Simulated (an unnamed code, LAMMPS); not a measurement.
Σ33 (554) [1-10] symmetric tilt, annealed from start 1, in Al (fcc)

Cell 23.22 × 17.15 × 26.52 Å, Al624, 624 atoms. Prepared with Mendelev's EAM (Al_mm.eam.fs) run with LAMMPS: 40 ps at 600 K, cooling over 40 ps and minimisation with the cell free along the normal, at the potential's lattice parameter; then scaled to the PBE one. 

Computed with PBE, support functions at accuracy medium on the grid of 420 eV (PAW; the unnamed code).

Basis: localised support functions (accuracy medium) on a full density matrix. k-points: zone centre alone; occupations: Fermi-Dirac, 0.10 eV; spin polarisation not allowed. Spin-orbit coupling is left out.

| Item | Value |
|---|---|
| coordination (neighbours within 3.368 Å) | 5.8 % 10-fold, 7.7 % 11-fold, 82.7 % 12-fold, 3.8 % 13-fold |
| Al-Al bonds, mean ± spread | 2.880 ± 0.095 Å |
| pressure | -0.44 GPa |
| cost of the final run | around 90 core-minutes (rough), 11 SCF iterations, 11 GiB |
